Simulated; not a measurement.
# GaSe with two functionals, H interstitial (started 2.73 Å from the nearest host atom)

Take a 16-atom supercell of GaSe in the beta-GaS type structure (space group P6_3/mmc, No. 194; a = 3.769 Å, c = 15.960 Å; layered, stacked along the Cartesian z axis) at its relaxed geometry as the base.

(Cell as relaxed with PBE-D3(BJ).)

Levels (PAW): PBE-D3(BJ) (420 eV, spin-orbit coupling left out); r2SCAN+rVV10 (500 eV, no spin-orbit coupling).

Each level relaxes its own structure.

Modification: a neutral H interstitial (started 2.69 Å from the nearest host atom), atoms relaxed at fixed cell, starting from a slightly rattled geometry.

```json
[
 {"quantity": "largest displacement of a host atom from its site in the perfect cell", "PBE-D3(BJ)": "0.62 Å", "r2SCAN+rVV10": "0.04 Å"},
 {"quantity": "pressure", "PBE-D3(BJ)": "0.3 GPa", "r2SCAN+rVV10": "0.2 GPa"}
]
```

PBE-D3(BJ)'s largest displacement of a host atom from its site in the perfect cell lies 0.58 Å above r2SCAN+rVV10's. Neither level is exact; r2SCAN+rVV10 is the comparison here, not a measurement.

The magnetic state is the one reached from the starting moments; the real material's order can differ, and small cells can't hold many antiferromagnetic ones. In so small a cell the defect repeats every few ångströms: this is an ordered compound, not a dilute defect. The mesh was chosen for an insulator and is coarse for the gapless case. Starting moments died away, wholly or in part, for H interstitial (started 2.69 Å from the nearest host atom); another magnetic solution may exist.
